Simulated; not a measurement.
One structure in several materials: (0001) film, 7 layers, bare

Computed with PBE (plane waves to 420 eV, PAW).

Model cells with vacuum, each cut from its own PBE crystal and relaxed in the symmetry of the start; in-plane lattice held, smallest surface cell. Spin was allowed only where a name says so.

Spin-orbit coupling is left out.

| material | work function (eV) |
|---|---|
| Sc (hcp) | (withheld) |
| Y (hcp) | 3.25 |
| Be (hcp) | 5.35 |
| Co (hcp), spin-polarised, net moment 11.5 μB | (withheld) |

Some entries are withheld; supply them.


- Sc (hcp), work function (eV): 3.49
- Co (hcp), spin-polarised, net moment 11.5 μB, work function (eV): 4.96
